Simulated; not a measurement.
A self-consistent single point of MnIr (P4mm, 2 atoms in the cell) with the unnamed code.

Computed with PBEsol, harder PAW files (source: dft) made with PBE (plane waves; the unnamed code).

The change in words: lattice scaled by 0.98; basis.ecutwfc: 420 eV → 1080 eV; hamiltonian.pseudopotentials: {kind: paw} (the program's default PAW files) → {kind: paw, source: dft}. Reference geometry:
```
MnIr
1.0
    2.65496     0.00000     0.00000
    0.00000     2.65496     0.00000
    0.00000     0.00000     3.65346
Mn Ir
1 1
Direct
  0.50000   0.50000   0.51369
  0.00000   0.00000   0.00000
```
Moments meant for the start (each program seeds them in its own way; μB, in the order of the atoms Mn Ir): 4.0 0.0.

Reference input (self-consistent single point, DFT, PBEsol, plane waves, default PAW files made with PBE): basis.ecutwfc = 420 eV; kpoints.mp_grid.grid = 10 10 8; hamiltonian.xc = pbesol; hamiltonian.pseudopotentials = {kind: paw} (the program's default PAW files); magnetization.spin_polarized = true; scf.occupations.method = fermi_dirac; scf.occupations.width = 0.1 eV. This run's input differs from it in these lines:

Unnamed-code input:
```diff
@@ -3,10 +3,10 @@
   lattice:
-    - [2.654961, 0.000000, 0.000000]
-    - [0.000000, 2.654961, 0.000000]
-    - [0.000000, 0.000000, 3.653457]
+    - [2.601862, 0.000000, 0.000000]
+    - [0.000000, 2.601862, 0.000000]
+    - [0.000000, 0.000000, 3.580388]
   atoms:
-    - { symbol: Mn, position_ang: [1.327481, 1.327481, 1.876730], spin: 4.0 }
+    - { symbol: Mn, position_ang: [1.300931, 1.300931, 1.839195], spin: 4.0 }
     - { symbol: Ir, position_ang: [0.000000, 0.000000, 0.000000] }
 basis:
-  ecutwfc: 420.0 eV
+  ecutwfc: 1080.0 eV
 kpoints:
@@ -15,3 +15,3 @@
   xc: pbesol
-  pseudopotentials: { kind: paw }
+  pseudopotentials: { kind: paw, source: dft }
 magnetization:
```

Output, abridged:

```
SCF iter   1: F=—  HF=-25258.688571 eV  |F-HF|=—  |Δ(HF+E_count)|=         —  Δρ=1.94e-1 (↑1.94e-1 ↓1.48e-1)  dr2=1.35e0  dr2_m=6.23e0  M=1.227 μB ∫|m|=1.495 μB  β_m=0.30  ethr=2.96e-3  ⟨swp⟩=1.5  Hψ=36431  notcnv=0
Mixer restart at iter 1: flushing history
all-band conjugate gradients solve this SCF's bands
preconditioner: auto → Kerker (q_TF=auto, 3.036 Å⁻¹)
spin=Collinear: Kerker preconditioning applied to the charge; magnetization (m = ρ↑ − ρ↓) channel mixes plain (no charge-response kernel on spin).
   [... lines left out ...]
SCF iter  10: F=—  HF=-25257.133310 eV  |F-HF|=—  |Δ(HF+E_count)|=   1.36e-8  Δρ=4.29e-6 (↑4.29e-6 ↓2.89e-6)  dr2=4.60e-9  dr2_m=1.69e-9  M=0.979 μB ∫|m|=1.190 μB  β_m=0.99  ethr=1.06e-10  ⟨swp⟩=2.1  Hψ=9289  notcnv=0  defer=60
SCF iter  11: F=-25257.133310 eV  HF=-25257.133310 eV  |F-HF|=2.35e-9  |Δ(HF+E_count)|=  3.06e-10  Δρ=1.60e-6 (↑1.60e-6 ↓1.20e-6)  dr2=2.50e-9  dr2_m=2.25e-11  M=0.979 μB ∫|m|=1.190 μB  ethr=1.00e-11  ⟨swp⟩=4.1  Hψ=20119  notcnv=0
SCF 1 converged in 11 iterations: F = -25257.133310 eV  dr2 = 2.50e-9
Magnetization: 0.9787 μB (23.4893 up, 22.5107 down)
Absolute magnetization: 1.1902 μB (∫|ρ↑−ρ↓|, with the PAW one-centre terms)
Spin contamination: 0.0557 ħ² per cell (⟨S²⟩ above its minimum at these occupations)
Per-site moments (μB) at R_I (Å): [(1.0405534472839588, 1.0449037814916575), (-0.07577053711309706, 1.0449037814916575)]
Free energy (F): -25257.133310 eV
Internal energy: -25257.070657 eV  (E = F + TS)
E sigma→0 (E₀):  -25257.101983 eV
Entropy (-TS):   -0.062653 eV (-31.326 meV/atom)
Fermi energy:    27.260413 eV
--- Forces (eV/Å), atoms counted from 1 ---
  atom   1  Mn     0.00000000     0.00000000    -0.35754917
  atom   2  Ir    -0.00000000     0.00000000     0.35754275
--- Stress (GPa, compression-positive) ---
        8.975898       0.000000      -0.000000
        0.000000       8.975898       0.000000
       -0.000000       0.000000       9.219349
  P = ⅓ Tr σ = 9.0570 GPa (90.570 kbar)
  The stress holds the Pulay correction. Without it, at fixed plane waves, as pw.x and ABINIT print it: P = 9.0542 GPa
```

The run converged in 11 iterations. Against the reference run the pressure goes from -9.60 to 9.06 GPa, the largest force goes from 0.291 to 0.358 eV/Å and the size of the net moment goes from 0.60 to 0.49 μB/atom.

The starting cell comes from a database of computed structures (which also holds hypothetical and non-ambient phases and stackings), without a prior relaxation at this level. Its lattice was rescaled by up to half a per cent. One atom was moved a little off its site on purpose. For this run, on top of that: lattice scaled by 0.98. With one magnetic atom in the cell only a parallel order is possible. Ordered MnIr is an antiferromagnet, so the moments, forces and pressures here belong to a ferromagnetic state, not to its real magnetic order. The unnamed code's pressure includes its estimate of the finite-basis (Pulay) stress.

Cost on one core of a shared machine: roughly 50 s.
